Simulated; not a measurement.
Consider a 16-atom cell of Ga(P,As) started in the wurtzite structure, site fractions P 0.250, As 0.750, short-range order -0.11 among the nearest mixed sites (0 is random, a negative value favours unlike neighbours), space group Pmc2_1 at the end, an ordered arrangement that its symmetry holds. Its start:

```xyz
16
Lattice="8.0090 0.0000 0.0000 0.0000 6.9342 0.0000 0.0000 0.0000 6.5907" Properties=species:S:1:pos:R:3 pbc="T T T"
Ga     0.0000     2.2959     0.0023
Ga     4.0045     2.4112     0.0875
Ga     2.0931     5.7339    -0.0237
Ga     5.9159     5.7339    -0.0237
Ga     2.0931     1.2004     3.2717
Ga     5.9159     1.2004     3.2717
Ga     4.0045     4.5231     3.3829
Ga     0.0000     4.6384     3.2976
As     0.0000     2.3056     2.4682
P      4.0045     2.3414     2.4683
As     2.0356     5.7710     2.4667
As     5.9735     5.7710     2.4667
As     2.0356     1.1633     5.7621
As     5.9735     1.1633     5.7621
P      4.0045     4.5928     5.7637
As     0.0000     4.6287     5.7636
```

The mixing enthalpy is taken against the end members in the wurtzite type (which need not be the stable form of GaP and GaAs), relaxed in the same cell and mesh.

Method: PBE (plane waves to 420 eV, PAW). Scalar-relativistic, without spin–orbit coupling; PBE gaps are too small against experiment. Its k-point mesh 3×4×4, Fermi–Dirac width 0.01 eV.

```csv
end member,weight,volume per atom (Å³),PBE gap (eV)
GaP,0.250,20.86,1.28
GaAs,0.750,23.69,0.17
```

Task: Predict the alloy's volume, bond lengths, mixing enthalpy and gap.

Result: 
| Property | Result |
|---|---|
| volume per atom | 22.93 Å³ |
| As–Ga bonds (within 1.22 times the sum of covalent radii) | 2.481 Å on average, from 2.471 to 2.490 (24) |
| Ga–P bonds (within 1.22 times the sum of covalent radii) | 2.400 Å on average, from 2.393 to 2.412 (8) |
| mixing enthalpy per site of the mixed sublattice | 7 meV |
| departure of the mean lattice parameter from Vegard's line | under 0.15 %, inside the noise of the relaxations |
| PBE gap over the mesh and listed points off it | 0.51 eV |
